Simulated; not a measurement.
Consider Ta2O5 (space group C2, No. 5; a = 5.924 Å, b = 5.076 Å, c = 5.749 Å, α = γ = 90.00°, β = 117.45°; a cell from a computed database, its experimental status unchecked).

Modification: the cell is scaled by 0.9816 in all directions, atoms relaxed at fixed cell.

Levels (PAW): PBEsol (420 eV, no spin-orbit coupling); r2SCAN (500 eV, no spin-orbit coupling); HSE06 (420 eV, without spin-orbit coupling).

One geometry, relaxed with PBEsol, under each level:

| level | band gap | lowest conduction level above the VBM at special points | pressure |
|---|---|---|---|
| PBEsol | 2.38 eV | V₂ 2.38 eV; M₂ 2.86 eV; Y₂ 2.88 eV; C 2.88 eV | 10.67 GPa |
| r2SCAN | 2.83 eV | V₂ 2.83 eV; M₂ 3.34 eV; Y₂ 3.33 eV; C 3.33 eV | 12.44 GPa |
| HSE06 | ___ | ___ | – |

Task: Give the withheld HSE06 results.

Result: 
- HSE06, band gap: 3.80 eV
- HSE06, lowest conduction level above the VBM at special points: V₂ 3.80 eV; M₂ 4.34 eV; Y₂ 4.34 eV; Γ 5.06 eV

Single points use the geometry relaxed with PBEsol. Their cutoffs differ, which shifts pressures a little. HSE06 gaps are upper bounds (no full band path). Spin-orbit coupling, missing from the scalar runs, can matter with Ta. The cells carry an imposed strain or load. Whether these cells are dynamically stable was not tested.
